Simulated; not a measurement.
# Mg2Sn under a change: biaxial strain −1.50 %, plane normal [001], relaxed out of plane

The reference is Mg2Sn (space group Fm-3m, No. 225; a = 6.664 Å; relaxed with 0.1 eV smearing). Axes: x, y, z lie along the cube axes.

Now apply this change: compressive biaxial strain of 1.50 % in the plane normal to [001], as in epitaxy on a mismatched substrate; the out-of-plane cell vector and the atoms relax.

Calculations: LDA/PAW, without spin-orbit coupling. k-mesh 15×15×15 (Γ-centred); smearing 0.1 eV (Fermi–Dirac).

* **Volume per atom**: 24.19 Å³ (base 24.66 Å³)
* **Space group**: I4/mmm (No. 139) (base Fm-3m (No. 225))
* **Shortest interatomic distance**: 2.868 Å (base 2.886 Å)
* **Energy relative to the base (free energy F)**: +3.2 meV/atom
* **Pressure (mean of the normal stresses, compression positive)**: 0.9 GPa (base 0.0 GPa)
* **Band gap**: zero (base zero)
* **Out-of-plane strain**: +1.11 %
* **Ratio −ε⊥/ε∥**: 0.74
* **Mean in-plane stress (compression positive)**: +1.4 GPa

Cost of the whole job for the changed cell (relaxation, final SCF and bands): around 2.3 core-minutes (rough).

Whether these cells are dynamically stable was not tested.
